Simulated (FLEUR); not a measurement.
How far to go with the k-point mesh: PbTe (I4mm, 2 atoms in the cell)

```
CELL_PARAMETERS angstrom
      0.00000     3.22031     3.22031
      3.22031     0.00000     3.22031
      3.22031     3.22031     0.00000
ATOMIC_POSITIONS crystal
  Te 0.50776 0.50776 0.49224
  Pb 0.00000 0.00000 0.00000
```

Method: PBE, all-electron FLAPW (FLEUR), scalar-relativistic valence run with FLEUR.

Base settings: Kmax = 3.8 1/bohr; GmaxXC = 15.2 1/bohr; xcFunctional = pbe; jspins = 1; l_soc = F; mode = hist; fermiSmearingEnergy = 0.00183747 Htr; mesh (inpgen div1-3) = 3 3 3; inpgen gamma flag = false; Gmax = 15.2 1/bohr.

Moved along: kpt_gamma.

The second cell is the first with its lattice scaled by 0.98.

Only quantities that move along the ladder and can be compared are tabulated.

The starting cell has typed, rounded lattice constants, without a prior relaxation at this level. Its lattice was rescaled by up to half a per cent. One atom was moved a little off its site on purpose. Spin-orbit coupling is off. Values depend on the basis (sphere radii, cutoffs, local orbitals), which need not be converged.

Steps (kpt_div): 2 2 2; 3 3 3; 4 4 4; 5 5 5; 6 6 6; 7 7 7; 9 9 9; 10 10 10; 13 13 13; 16 16 16.

Problem. What is the coarsest kpt_div that holds the energy of the compressed cell less the first within 2 meV/atom of the last step, with all finer ones?

Solution. 3 3 3; the step before is off by 100 meV/atom.

Problem. What is the coarsest kpt_div that holds the free energy within 5 meV/atom of the last step, with all finer ones?

Solution. 4 4 4; the step before is off by 24 meV/atom.

```tsv
kpt_div	free energy less the last step's (meV/atom)	energy of the compressed cell less the first (meV/atom)	largest difference of a force vector from the last step's (eV/Å)	gap on the mesh (eV)
2 2 2	842.09	153.64	0.572	0.603
3 3 3	-24.08	52.88	0.038	1.848
4 4 4	3.63	53.60	0.045	0.733
5 5 5	-0.64	53.35	0.018	1.211
6 6 6	-0.38	53.94	0.011	0.734
7 7 7	-0.66	53.32	0.005	1.012
9 9 9	-0.17	53.48	0.002	0.911
10 10 10	-0.01	53.58	0.001	0.734
13 13 13	-0.01	53.55	0.000	0.823
16 16 16	0.00	53.53	0.000	0.734
```

The energy difference between the two cells stays within 1 meV/atom of the last step's from 3 3 3 on, the total only from 5 5 5 on: much of the error is common to both cells and cancels.

The gap on the mesh jumps up and down from mesh to mesh; it is no smooth measure of convergence.
